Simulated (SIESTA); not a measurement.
Worked example: self-consistent single point of InSe (P6_3/mmc, 8 atoms in the cell) in SIESTA.

Method: GGA PBE, numerical atomic orbitals TZP, PseudoDojo PBE standard norm-conserving potentials (rewritten from UPF to PSML) (SIESTA).

The change in words: lattice scaled by 0.98. Reference geometry:
```xyz
8
Lattice="4.1024 0.0000 0.0000 -2.0512 3.5527 0.0000 0.0000 0.0000 17.6899" Properties=species:S:1:pos:R:3 pbc="T T T"
In     0.0000     2.3685     5.8430
In     2.0512     1.1842    11.8469
In     2.0512     1.1842    14.6879
In     0.0000     2.3685     3.0020
Se     0.0000     2.3685    10.5665
Se     2.0512     1.1842     7.1234
Se     2.0512     1.1842     1.7216
Se     0.0000     2.3685    15.9683
```

Reference input (self-consistent single point, DFT, GGA PBE, numerical atomic orbitals TZP, PseudoDojo PBE standard norm-conserving potentials (rewritten from UPF to PSML)): XC.functional = GGA; XC.authors = PBE; potentials = PseudoDojo PBE standard; PAO.BasisSize = TZP; PAO.EnergyShift = 0.01 Ry; MeshCutoff = 400 Ry; kgrid.MonkhorstPack = 5 5 1; OccupationFunction = FD; ElectronicTemperature = 116.05 K; MaxSCFIterations = 150; SCF.Mixer.Method = Pulay; SCF.Mixer.Weight = 0.25. This run's input differs from it in these lines:

```diff
@@ -12,5 +12,5 @@
 %block LatticeVectors
-     4.102356000    0.000000000    0.000000000
-    -2.051178000    3.552745000    0.000000000
-     0.000000000    0.000000000   17.689867000
+     4.020309000    0.000000000    0.000000000
+    -2.010154000    3.481690000    0.000000000
+     0.000000000    0.000000000   17.336070000
 %endblock LatticeVectors
```

Output, abridged:

```
        iscf     Eharris(eV)        E_KS(eV)     FreeEng(eV)     dDmax    Ef(eV) dHmax(eV)
   scf:    1   -20422.247986   -20421.629695   -20421.629695  1.667439 -3.629176  5.625584
   scf:    2   -20424.725353   -20424.007505   -20424.007505  0.069351 -3.585208  1.927372
   scf:    3   -20424.490588   -20424.268007   -20424.268007  0.036183 -3.630724  1.406205
   scf:    4   -20424.530609   -20424.425982   -20424.425982  0.047932 -3.798348  0.180996
   scf:    5   -20424.427378   -20424.427142   -20424.427142  0.005702 -3.807868  0.035504
   scf:    6   -20424.425303   -20424.426817   -20424.426817  0.003113 -3.781839  0.066697
   scf:    7   -20424.427397   -20424.427433   -20424.427433  0.002275 -3.720515  0.014046
   scf:    8   -20424.427466   -20424.427474   -20424.427474  0.000506 -3.714686  0.004664
   scf:    9   -20424.427479   -20424.427477   -20424.427477  0.000045 -3.715741  0.000727
   scf:   10   -20424.427478   -20424.427477   -20424.427477  0.000010 -3.715870  0.000400
SCF Convergence by DM+H criterion
max |DM_out - DM_in|         :     0.0000099109
max |H_out - H_in|      (eV) :     0.0004000455
SCF cycle converged after 10 iterations

Using DM_out to compute the final energy and forces

siesta: E_KS(eV) =           -20424.4275

siesta: E_KS - E_eggbox =    -20424.4275

siesta: Atomic forces (eV/Ang):
     1    0.000041   -0.000024   -0.461159
     2   -0.000041    0.000024    0.461159
     3   -0.000041    0.000024   -0.461175
     4    0.000041   -0.000024    0.461175
     5    0.000044   -0.000026   -0.610996
     6   -0.000044    0.000026    0.610996
     7   -0.000044    0.000026   -0.611005
     8    0.000044   -0.000026    0.611005
   Tot   -0.000000    0.000000    0.000000
   Max    0.611005
   Res    0.312516    sqrt( Sum f_i^2 / 3N )
   Max    0.611005    constrained

   [... lines left out ...]
siesta: FreeEng =    -20424.427477
siesta: Cell volume =        242.661114 Ang**3
siesta:          25.84375215         17.25936960  kBar
   [... lines left out ...]

mulliken: Qtot =      116.000

Mulliken Atomic Populations:
Atom #   charge [q] valence [e]  Species
     1    -0.421305   13.421305  In
     2    -0.421305   13.421305  In
     3    -0.421305   13.421305  In
     4    -0.421305   13.421305  In
     5     0.421305   15.578695  Se
     6     0.421305   15.578695  Se
     7     0.421304   15.578696  Se
     8     0.421304   15.578696  Se
 Total     0.000000
```

The run converged in 10 iterations. Against the reference run the free energy rises by 12.4 meV/atom, the pressure goes from -0.30 to 2.58 GPa, the largest force goes from 0.212 to 0.611 eV/Å and the gap on the mesh goes from 0.384 to 0.523 eV.

The starting cell comes from a database of computed structures (which also holds hypothetical and non-ambient phases and stackings), without a prior relaxation at this level. Its lattice was rescaled by a random factor within 2.5 % of one. For this run, on top of that: lattice scaled by 0.98. Values carry the incompleteness of an atom-centred basis. The Mulliken charges have the wrong sign for the bond's polarity (Se is more electronegative than In): they depend on how overlapping, diffuse orbitals are shared out between atoms, and aren't ionic charges.

Cost on one core of a shared machine: roughly 3 min.
